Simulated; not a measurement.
A 47-atom cell of Al vacancy in CuAl2 (I4/mcm), charge 0, off equilibrium (a step of a relaxation). Level of theory: PBE, PAW (plane waves to 420 eV). 4×4×4 shifted k-points, no spin polarisation. The relaxation began from host sites. No random moves were made, so the site's symmetry is held.

```
47
Lattice="6.057 6.057 0.000 -6.057 6.057 0.000 0.000 0.000 9.753" Properties=species:S:1:pos:R:3 pbc="T T T"
Al    -3.988     5.098     0.000
Al     0.960     2.069     0.000
Al    -0.960     3.988     0.000
Al    -2.069     5.098     2.438
Al    -3.988     7.017     2.438
Al     0.960     3.988     2.438
Al    -2.069     7.017     0.000
Al     2.069     5.098     0.000
Al    -0.960     8.126     2.438
Al     3.988     5.098     2.438
Al     2.069     7.017     2.438
Al     0.960     8.126     0.000
Al    -0.960    10.046     0.000
Al     3.988     7.017     0.000
Al     0.960    10.046     2.438
Cu     0.000     0.000     1.219
Cu     0.000     0.000     3.658
Cu    -3.029     3.029     1.219
Cu    -3.029     3.029     3.658
Cu     3.029     3.029     1.219
Cu     3.029     3.029     3.658
Cu     0.000     6.057     1.219
Cu     0.000     6.057     3.658
Al    -0.960     2.069     7.315
Al    -3.988     5.098     4.877
Al     0.960     2.069     4.877
Al    -0.960     3.988     4.877
Al    -2.069     5.098     7.315
Al    -3.988     7.017     7.315
Al     0.960     3.988     7.315
Al    -2.069     7.017     4.877
Al     2.069     5.098     4.877
Al    -0.960     8.126     7.315
Al     3.988     5.098     7.315
Al     2.069     7.017     7.315
Al     0.960     8.126     4.877
Al    -0.960    10.046     4.877
Al     3.988     7.017     4.877
Al     0.960    10.046     7.315
Cu     0.000     0.000     6.096
Cu     0.000     0.000     8.534
Cu    -3.029     3.029     6.096
Cu    -3.029     3.029     8.534
Cu     3.029     3.029     6.096
Cu     3.029     3.029     8.534
Cu     0.000     6.057     6.096
Cu     0.000     6.057     8.534
```

Problem. Which atoms (counted from 1) feel the largest forces, and how much energy is released by the end of this relaxation?

Solution. 
| atom | Fx | Fy | Fz | size (eV/Å) |
|---|---|---|---|---|
| Al11 | 0.11 | 0.18 | 0.00 | 0.21 |
| Al10 | 0.18 | 0.11 | 0.00 | 0.21 |
| Al4 | -0.08 | -0.14 | 0.00 | 0.16 |
| Al5 | -0.14 | -0.08 | 0.00 | 0.16 |
| Al14 | 0.06 | 0.06 | 0.10 | 0.13 |
| Al38 | 0.06 | 0.06 | -0.10 | 0.13 |
Relaxation lowers the energy by 0.040 eV.
